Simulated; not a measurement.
In a bare Na wire along [110], 15 atoms a period, spin-degenerate bands cross the Fermi level 6 times between Γ and the zone edge.

Calculation: PBE (plane waves to 420 eV, PAW). Mesh 1×1×12. No spin polarisation. It repeats along c; a and b span vacuum. An idealised model, cut from the bulk lattice. It keeps the symmetry and period of its start, so it need not be a minimum against all distortions.

What are the conductance and the two-terminal resistance of a perfect, endless piece?

Each crossing on the half of the zone with k > 0 has a partner at −k, so it gives one mode in each direction. Counting spin there are 12 modes, each carrying e²/h = 38.74 μS. G = 12 × 38.74 = 464.9 μS and R = 1/G = 2.15 kΩ, whatever the length. Scattering by phonons, roughness and contacts can only raise R.
